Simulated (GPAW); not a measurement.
A self-consistent single point of a sheet of Te₂Pt (3 atoms in the cell) with GPAW.

Level of theory: PBEsol, GPAW PAW datasets PBEsol (made by gpaw-setup) (plane waves; GPAW).

```
CELL_PARAMETERS angstrom
      4.01356     0.00000     0.00000
     -2.00678     3.47585     0.00000
      0.00000     0.00000    17.26327
ATOMIC_POSITIONS crystal
  Pt 0.00000 0.00000 0.50000
  Te 0.33333 0.66667 0.59452
  Te 0.66667 0.33333 0.40548
```

Reference input (self-consistent single point, DFT PBE, plane waves, GPAW PAW datasets PBE (gpaw-data 1.0.1)): mode = pw; ecut = 550 eV; xc = PBE; kpts = 8 8 1; mesh shift (steps) = 0 0 0; occupations.name = fermi-dirac; occupations.width = 0.1 eV; nbands = -9; convergence.density = 1e-05 e/electron; convergence.energy = 1e-05 eV/electron; symmetry.symmorphic = false; symmetry.tolerance = 0.0005. This run's input differs from it in these lines:

```diff
@@ -14,3 +14,3 @@
 calc = GPAW(mode=PW(550),
-            xc='PBE',
+            xc='PBEsol',
             kpts={'size': (8, 8, 1), 'gamma': True},
```

Its files differ too (potentials: GPAW PAW datasets PBEsol (made by gpaw-setup)).

The program printed (abridged):

```
     iter     time        total  log10-change:
                         energy   eigst   dens
iter:   1 --:--:--   -15.283974
iter:   2 --:--:--   -15.135547   -1.26  -1.26
iter:   3 --:--:--   -14.837142   -1.55  -1.28
iter:   4 --:--:--   -14.743982   -2.13  -1.37
iter:   5 --:--:--   -14.747201   -1.99  -1.55
iter:   6 --:--:--   -14.704192   -2.64  -1.85
iter:   7 --:--:--   -14.692429   -2.86  -2.30
iter:   8 --:--:--   -14.692280   -3.49  -2.55
iter:   9 --:--:--   -14.690676   -3.41  -2.65
iter:  10 --:--:--   -14.690788   -3.94  -3.20
iter:  11 --:--:--   -14.690889c  -4.29  -3.34
iter:  12 --:--:--   -14.690851c  -4.47  -3.18
iter:  13 --:--:--   -14.690837c  -4.83  -3.91
iter:  14 --:--:--   -14.690832c  -5.17  -4.08
iter:  15 --:--:--   -14.690828c  -5.45  -4.09
   [... 3 lines left out ...]
iter:  19 --:--:--   -14.690826c  -6.55  -4.59
iter:  20 --:--:--   -14.690825c  -6.85  -4.63
iter:  21 --:--:--   -14.690825c  -7.13  -4.64
iter:  22 --:--:--   -14.690824c  -7.39  -4.65
iter:  23 --:--:--   -14.690824c  -7.61c -5.15c
Converged after 23 iterations.

Dipole moment: (0.000000, -0.000000, 0.000003) |e|*Ang

Energy contributions relative to reference atoms: (reference = -869659.408158)

Kinetic:        -28.819747
Potential:      +22.074412
External:        +0.000000
XC:              -7.656423
Entropy (-ST):   -0.039566
Local:           -0.269283
SIC:             +0.000000
--------------------------
Free energy:    -14.710607
Extrapolated:   -14.690824

Showing only first 2 kpts
 Kpt  Band  Eigenvalues  Occupancy
  0    12     -0.67974    0.97585
  0    13     -0.67973    0.97582
  0    14      1.01246    0.00000
  0    15      1.01247    0.00000

  1    12     -1.22522    1.99107
  1    13     -0.79127    1.48808
  1    14      0.16168    0.00042
  1    15      0.83109    0.00000

Fermi level: -0.68457

No gap
No difference between direct/indirect transitions
Energy (eV): -14.690824

Forces in eV/Ang:
  0 Pt   -0.00000    0.00000    0.00000
  1 Te    0.00000   -0.00000   -2.24157
  2 Te    0.00000    0.00000    2.24157

Stress tensor:
     0.023671     0.000000     0.000000
     0.000000     0.023671     0.000000
     0.000000     0.000000     0.030464
Stress (GPa, Voigt): [3.7925 3.7925 4.8809 0.     0.     0.    ]
```

The run converged in 23 iterations. GPAW prints stress with tension positive. Against the reference run the largest force goes from 1.846 to 2.242 eV/Å.

The starting cell was generated: these elements placed on a structure prototype, without a prior relaxation; it need not be a known phase or ordering of this composition. Spin polarisation is off. Forces in this geometry exceed 1 eV/Å.

Cost on one core of a shared machine: roughly 70 s.
